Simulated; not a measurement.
ZrS2, response to strain

Base system: ZrS₂ in the CdI2 type structure (space group P-3m1, No. 164; layered, stacked along the Cartesian z axis).

```xyz
3
Lattice="3.6743 0.0000 0.0000 -1.8372 3.1820 0.0000 0.0000 0.0000 5.8603" Properties=species:S:1:pos:R:3 pbc="T T T"
Zr     0.0000     0.0000     0.0000
S      0.0000     2.1214     1.4425
S      1.8372     1.0607     4.4178
```

Cartesian axes are those of the cell as printed.

Strains are applied to the cell and any free atomic positions relax; under biaxial strain the out-of-plane vector relaxes too; under stress the whole cell relaxes.

Calculations: r2SCAN+rVV10, no spin-orbit coupling.

Notes on the quantities. pressure: mean of the normal stresses, compression positive.

| change | band gap | pressure | smallest direct gap | space group |
|---|---|---|---|---|
| base | 1.17 eV | 0.01 GPa | 1.81 eV | P-3m1 (No. 164) |
| biaxial strain +0.15 %, plane normal [001], relaxed out of plane | 1.17 eV | -0.16 GPa | 1.79 eV | P-3m1 (No. 164) |
| biaxial strain +4.46 %, plane normal [001], relaxed out of plane | 1.35 eV | -4.23 GPa | 1.51 eV | P-3m1 (No. 164) |
| biaxial strain +4.99 %, plane normal [001], relaxed out of plane | 1.37 eV | -4.65 GPa | 1.48 eV | P-3m1 (No. 164) |
| isotropic strain −0.76 % | 1.08 eV | 1.11 GPa | 1.80 eV | P-3m1 (No. 164) |
| isotropic strain −0.27 % | 1.14 eV | 0.39 GPa | 1.80 eV | P-3m1 (No. 164) |
| uniaxial strain ε_xx = −4.22 % | 0.82 eV | 2.84 GPa | 1.62 eV | C2/m (No. 12) |
| uniaxial strain ε_xx = +1.92 % | 1.21 eV | -1.09 GPa | 1.69 eV | C2/m (No. 12) |
| uniaxial strain ε_zz = +5.84 % | 1.38 eV | -0.59 GPa | 2.00 eV | P-3m1 (No. 164) |
| uniaxial stress, 3 GPa compression along z | 0.92 eV | – | 1.45 eV | P-3m1 (No. 164) |

Stability under load was not tested beyond the relaxation.
